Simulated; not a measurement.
**Band edges of wurtzite AlN (P6_3mc) under uniaxial stress along c**

Cell and atoms are relaxed with PBEsol to each stress (compression positive); bands and masses by r2SCAN with spin-orbit coupling, rigid bands (plane waves, PAW). Strains are changes of length against the unloaded cell.

```
CELL_PARAMETERS angstrom
      3.11376     0.00000     0.00000
     -1.55688     2.69660     0.00000
      0.00000     0.00000     4.98368
ATOMIC_POSITIONS crystal
  Al 0.33333 0.66667 0.99651
  Al 0.66667 0.33333 0.49651
  N  0.33333 0.66667 0.37849
  N  0.66667 0.33333 0.87849
```

```csv
stress (GPa),strain c (%),strain basal x (%),gap (eV),mₑ* c,mₑ* basal x,mₕ* c,mₕ* basal x
-18.00,5.47,-0.90,4.406,0.25,0.32,4.0,2.0
-9.00,2.77,-0.51,4.752,0.28,0.32,3.2,2.6
-4.50,1.41,-0.28,4.827,0.29,0.32,0.65,3.8
0,0,0,4.820,0.31,0.32,0.41,3.7
4.50,-1.52,0.33,4.789,0.32,0.32,0.36,3.2
9.00,-3.26,0.77,4.720,0.33,0.32,0.34,2.8
```

c is the direction of the load; basal y strains as basal x. Masses are conductivity masses at 300 K in electron masses.

From the two loads next to zero, find the Young modulus and the ratio of transverse to axial strain.

Between -4.50 and 4.50 GPa the strain along c changes by -2.93 % and that along basal x by 0.61 %. The modulus is 9.00/0.0293 = 310 GPa and the ratio of the strains 0.21 (PBEsol, atoms relaxed).

How fast does the gap move on either side of zero load?

Under tension, (4.752 − 4.820) eV over -9.00 GPa = 8 meV/GPa, or about -2.5 eV per unit strain; under compression, (4.720 − 4.820) eV over 9.00 GPa = -11 meV/GPa, or about 3.1 eV per unit strain. The two slopes part by 19 meV/GPa; gaps are resolved to about 0.01 eV, which allows 2 meV/GPa, so they differ, even in sign: the gap has a turning point near zero load.

Take the carrier density and the relaxation time as fixed, so that ρ ∝ m*. What gauge factor (Δρ/ρ)/ε follows for current along c at the loads next to zero?

holes at -4.50 GPa: (0.65/0.41 − 1)/0.0141 ≈ 42; holes at 4.50 GPa: (0.36/0.41 − 1)/-0.0152 ≈ 8.0. These are means over a finite load; the small-strain gauge factor differs, most where the load has already emptied the upper valleys or bands. Carriers and loads whose mass moves by under 12 % aren't resolved and aren't listed. The change of shape, which adds a term of order 1 to 2, and that of the scattering between valleys or bands are left out.

Masses are those of dilute carriers in rigid bands with one relaxation time, without polarons. Third decimals of gaps are kept for the arithmetic. Every relaxation keeps the wurtzite phase (space group P6_3mc under this load), so a transition, a distortion that breaks the symmetry or fracture can't show.
